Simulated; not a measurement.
Consider CoPtO2 (space group R-3m, No. 166; a = 2.854 Å, c = 17.904 Å (hexagonal axes); non-magnetic).

(Cell as relaxed with PBE.)

Levels (PAW): PBE (420 eV, without spin-orbit coupling); PBEsol (420 eV, no SOC).

Each level relaxes its own structure.

| base | PBE | PBEsol |
|---|---|---|
| volume per atom | 10.52 Å³ | 10.09 Å³ |
| lattice parameter a | 5.393 bohr | 5.308 bohr |
| band gap | zero | zero |

Now apply this change: full substitution Co → Ir, then cell and atoms are relaxed.

| quantity | PBE | PBEsol |
|---|---|---|
| volume per atom | 12.70 Å³ | 12.17 Å³ |
| c/a ratio | 5.836 | 5.880 |

PBE's volume per atom lies 0.522 Å³ above PBEsol's (4.3 %); PBE's c/a ratio lies 0.044 below PBEsol's. Neither level is exact; PBEsol is the comparison here, not a measurement.

No phonon test of stability was made. As relaxed here, IrPtO2 is a hypothetical phase, not in the database extracts checked. Seeded moments were not kept for the base. No Hubbard U is applied and the magnetic state is the run's own (CoPtO2 non-magnetic); small cells can't hold the antiferromagnetic order that many such compounds have, so gaps and moments can be off. The final runs are not spin-polarised. An odd electron count without spin: IrPtO2 and CoPtO2.
